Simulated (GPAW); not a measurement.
**σxx against uniaxial strain in rock-salt MgSe (space group 225): C11 (GPAW, PBEsol)**

```xyz
2
Lattice="0.0000 2.7256 2.7256 2.6847 0.0000 2.7256 2.6847 2.7256 0.0000" Properties=species:S:1:pos:R:3 pbc="T T T"
Mg     0.0000     0.0000     0.0000
Se     2.6847     2.7256     2.7256
```

Level of theory: PBEsol, GPAW PAW datasets PBEsol (made by gpaw-setup) (plane waves; GPAW). Settings: mode = pw; ecut = 780 eV; xc = PBEsol; kpts = 12 12 12; mesh shift (steps) = 0 0 0; occupations.name = fermi-dirac; occupations.width = 0.01 eV; nbands = -8; convergence.density = 1e-06 e/electron; convergence.energy = 1e-06 eV/electron; convergence.bands = -6; symmetry.symmorphic = false; symmetry.tolerance = 0.0005; maxiter = 150. The cell above is the first row's. The rows stretch one cube axis (x) by the strain ε and hold the other two. Stress is positive in tension. In all rows fractional positions and the k mesh are held.

| ε (%) | σxx (GPa) |
|---|---|
| -1.5 | -2.08 |
| -1.0 | -1.35 |
| -0.5 | -0.65 |
| 0.0 | 0.01 |
| 0.5 | 0.62 |
| 1.0 | 1.21 |
| 1.5 | 1.76 |
| 2.0 | ? |

The 7 complete rows are fitted with a parabola, σxx against ε. Least squares gives σxx = 0.005 + 1.2793·ε - 0.0738·ε². Residuals (row less fit): 0.000, -0.002, 0.003, 0.005, -0.006, 0.000, 0.002; standard error 0.005 (degrees of freedom: 4). The slope at ε = 0, 1.2793 GPa per cent, gives C11 ≈ 100 × 1.2793 = 128 GPa, for the static lattice.

### Question
What does the fit predict for σxx at ε = 2.0, and how far is the calculated value from it?

### Answer
σxx = 0.005 + 1.2793 × 2.0 - 0.0738 × 2.0² = 2.268 GPa. The calculation gives 2.27 GPa, which the fit meets to the printed digits. The row lies outside the fitted rows, so this is an extrapolation. From the scatter of the fitted rows alone, a prediction at this place has a standard error of 0.008 GPa, so the miss is 0.2 times that.

Carrying the step between the two nearest rows on in a straight line would have given 2.31, off by 0.04; series whose last step already gives the withheld value aren't shown. The reference cell has the volume at which an earlier scan in this program and functional put its minimum by a fit. This is one of several polymorphs. The runs keep the symmetry of the cell, so they don't test it for distortions. The unstrained cell stands at a pressure of -0.01 GPa, and the constants belong to that pressure. By symmetry this strain leaves no force on the atoms; the largest in the rows is 0.000 eV/Å. Cutoffs and mesh are single choices, not tested for convergence of this quantity. Series with a scatter that would blur these digits, or in which a gap closes, are not shown. Strain series were run only where this level's volume lies within 10 % of a first guess from the measured size.
